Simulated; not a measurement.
**Relaxation of the atoms of Sc (P1, 4 atoms in the cell) at several settings**

```
Sc
1.0
    3.29985     0.00000     0.00000
   -1.64993     2.85775     0.00000
    0.00000     0.00000    10.61729
Sc
4
Direct
  0.98893   0.98007   0.00224
  0.01735   0.00954   0.50083
  0.35750   0.70840   0.24423
  0.63623   0.30200   0.75270
```

Base: PBEsol, PAW files made with PBE run with an electronic-structure code. Its settings: kpoints.mp_grid.grid = 8 8 2; hamiltonian.xc = pbesol; hamiltonian.pseudopotentials = {kind: paw} (the program's default PAW files); scf.occupations.method = cold; scf.occupations.width = 0.136 eV. Starting volume 25.03 Å³ per atom.

Each line gives the change from the base single point and the result:

- relax: default → atoms: pressure -3.08 GPa; largest force (vector length) 0.001 eV/Å; relaxation steps 4; free energy against the base single point -7.5 meV/atom.
- atoms moved at random; scf.convergence.dr2_threshold: default (1e-07 eV) → 0.001 eV; relax: default → atoms; relax.f_tol: default → 0.03 eV/Å: pressure -3.08 GPa; largest force (vector length) 0.014 eV/Å; relaxation steps 3; free energy against the base single point -7.5 meV/atom.
- atoms moved at random; relax: default → atoms; relax.f_tol: default → 0.03 eV/Å: pressure -3.08 GPa; largest force (vector length) 0.002 eV/Å; relaxation steps 3; free energy against the base single point -7.5 meV/atom.

The starting cell was generated: these elements placed on a structure prototype, without a prior relaxation; it need not be a known phase or ordering of this composition. Its atoms were displaced at random from the sites of space group no. 194. The program's pressure includes its estimate of the finite-basis (Pulay) stress.

Keys are those of the program.
